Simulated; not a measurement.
A structure of rock-salt MgO (0 0 1) on 3C silicon carbide (0 0 1) (film strained to the substrate, faces as cut) off equilibrium:

```
CELL_PARAMETERS angstrom
      3.09713     0.00000     0.00920
      0.00000     3.09713     0.00036
      1.10856     1.55163    25.42365
ATOMIC_POSITIONS crystal
  C  0.95345 0.44800 0.13660
  C  0.48420 0.99555 0.05279
  C  0.88693 0.36183 0.30705
  C  0.42123 0.90410 0.22135
  C  0.81843 0.27701 0.48107
  C  0.35130 0.82178 0.39280
  Si 0.93793 0.92745 0.17776
  Si 0.47100 0.47661 0.09082
  Si 0.86838 0.84101 0.34924
  Si 0.40370 0.38271 0.26356
  Si 0.33907 0.30174 0.43587
  Mg 0.64274 0.25591 0.62220
  Mg 0.17726 0.78972 0.53303
  Mg 0.57435 0.17653 0.79007
  Mg 0.10772 0.71852 0.70557
  Mg 0.50921 0.07785 0.96279
  Mg 0.04213 0.62993 0.87555
  O  0.14406 0.76221 0.61461
  O  0.66959 0.30485 0.53945
  O  0.07698 0.67905 0.78374
  O  0.60958 0.22145 0.70016
  O  0.01353 0.58398 0.95288
  O  0.54495 0.13377 0.86795
```

Level of theory: PBE (plane waves to 420 eV, PAW). Spin–orbit coupling is left out; the runs are not spin-polarised. Its k-point mesh 7×7×1, Fermi–Dirac width 0.05 eV.

Question: What forces act on the atoms (eV/Å, in the order given), and what is the pressure?

Answer: 
```tsv
atom	Fx	Fy	Fz
C1	-0.004	0.065	-0.460
C2	-0.015	0.023	0.026
C3	-0.079	0.013	0.089
C4	-0.036	0.024	0.084
C5	-0.523	-0.357	-0.834
C6	-0.288	0.098	0.089
Si7	0.001	-0.012	-0.035
Si8	0.013	-0.049	0.371
Si9	0.095	0.068	-0.057
Si10	0.024	0.036	-0.092
Si11	0.318	0.104	0.969
Mg12	0.047	-0.009	0.143
Mg13	0.121	-0.041	0.915
Mg14	0.008	-0.018	-0.242
Mg15	0.007	-0.015	-0.034
Mg16	-0.001	0.018	-0.302
Mg17	0.001	-0.007	-0.613
O18	0.077	-0.030	0.020
O19	0.222	0.161	-1.222
O20	0.004	-0.012	0.223
O21	0.011	-0.019	0.036
O22	-0.002	-0.025	0.420
O23	0.001	-0.015	0.506
```

Pressure: -3.19 GPa.
